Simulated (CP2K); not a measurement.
## A short convergence ladder for CuI (F-43m, 2 atoms in the cell)

```
CELL_PARAMETERS angstrom
      4.29939     0.00000     0.00000
      2.14969     3.72338     0.00000
      2.14969     1.24113     3.51043
ATOMIC_POSITIONS crystal
  Cu 0.00000 0.00000 0.00000
  I  0.25000 0.25000 0.25000
```

Base method: CP2K 2026.2 with PBEsol, GPW, DZVP-MOLOPT-SR-GTH basis, GTH-PBE potentials (GTH_POTENTIALS).

Base settings: CUTOFF = 600 Ry; REL_CUTOFF = 50 Ry; SMEAR/METHOD = FERMI_DIRAC; ELECTRONIC_TEMPERATURE = 580.23 K; KPOINTS/SCHEME = MONKHORST-PACK 3 3 3; XC_FUNCTIONAL = PBE:PBESOL; Cu/BASIS_SET = DZVP-MOLOPT-SR-GTH-q11; Cu/POTENTIAL = GTH-PBE-q11; I/BASIS_SET = DZVP-MOLOPT-SR-GTH-q7; I/POTENTIAL = GTH-PBE-q7.

Core times come from one kind of shared machine, to one figure; runs under 30 s give none.

**The size of the supercell around a displaced atom**

On CuI (F-43m, 4 atoms in the cell), and larger cells.

In this ladder: GAMMA_CENTERED = T.

Steps: 2 x 1 x 1, 2 x 2 x 1 and 2 x 2 x 2 supercells, each with one Cu atom moved by 0.02 angstrom along an axis of the conventional cubic cell (not z of the cell above). The meshes are 2 x 3 x 3, 2 x 2 x 3 and 2 x 2 x 2. Going from 3 to 2 points along a doubled axis makes the sampling denser, so the changes mix the effects of size and mesh.

Only quantities that move along the ladder and can be compared are tabulated.

| atoms | largest change of a force by the displacement (eV/Å) | core time / last (rough) |
|---|---|---|
| 4 | 0.0907 | 0.3 |
| 8 | 0.0964 | 0.4 |
| 16 | 0.0932 | 1 |

Smallest size that holds the largest change of a force by the displacement within 0.002 eV/Å: not settled: the last two steps still differ by 0.0033 eV/Å, over half the tolerance, so the ladder does not show it.

On the base run: the starting cell has typed, rounded lattice constants, without a prior relaxation at this level. Its lattice was rescaled by up to half a per cent. Values carry the incompleteness of an atom-centred basis. The potentials were made for another functional than the one used.

Geometry of the run shown, against that cell: 2 x 2 x 2 supercell, one Cu atom moved by 0.02 angstrom along a conventional cubic axis.
